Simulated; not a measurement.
Bond-angle distributions (per cent of the angles at each element, bins of 10°) of a relaxed model of amorphous IGZO (In₁₂Ga₁₂Zn₁₂O₄₉) at 5.58 g/cm³. Level of theory: PBE, scalar-relativistic without spin-orbit coupling (plane waves to 420 eV, PAW). The usual formal charges leave 2 holes over, so the level spacing at the Fermi energy parts defect or band states and needn't be the band gap.

It comes from a first-principles melt-quench run, relaxed afterwards. The hot cell started wider than the set density and was brought back towards it in steps. It is a model cell: composition and starting density were chosen by hand, and all elements were melted together. No dispersion term was used. Its density started from a set value of 5.58 and ended at 5.58 g/cm³. The simulated quench (nominally 1100 K/ps over its main leg) is rapid and tends to freeze in more defects than a deposited or slowly cooled glass has. Values belong to this one cell and scatter from quench to quench. The volume was held where the preparation left it and the shape relaxed, at a PBE pressure of 3.0 GPa. Stress components on the final sampling reach 3.1 GPa.

Cut-offs for bonds: In-In 3.12 Å, In-Ga 2.90 Å, In-Zn 2.90 Å, In-O 2.62 Å, Ga-Ga 2.68 Å, Ga-Zn 2.68 Å, Ga-O 2.44 Å, Zn-Zn 2.68 Å, Zn-O 2.44 Å, O-O 1.58 Å. Two cations that share two anions don't count as bonded, nor two that share one unless they lie closer than In-In 3.04 Å, In-Ga 2.82 Å, In-Zn 2.82 Å, Ga-Ga 2.61 Å, Ga-Zn 2.61 Å, Zn-Zn 2.61 Å.

| angle (°) | at In | at Ga | at Zn |
|---|---|---|---|
| 50-60 | 0 | 0 | 1 |
| 60-70 | 0 | 0 | 0 |
| 70-80 | 14 | 5 | 6 |
| 80-90 | 25 | 13 | 22 |
| 90-100 | 17 | 24 | 16 |
| 100-110 | 13 | 18 | 17 |
| 110-120 | 7 | 22 | 14 |
| 120-130 | 4 | 9 | 5 |
| 130-140 | 4 | 2 | 6 |
| 140-150 | 2 | 0 | 5 |
| 150-160 | 6 | 3 | 2 |
| 160-170 | 4 | 2 | 3 |
| 170-180 | 3 | 2 | 1 |

They go with these counts of neighbours within the cut-offs, cation contacts included: In mean 5.2, most often 5; Ga mean 4.4, most often 4; Zn mean 4.4, most often 4.
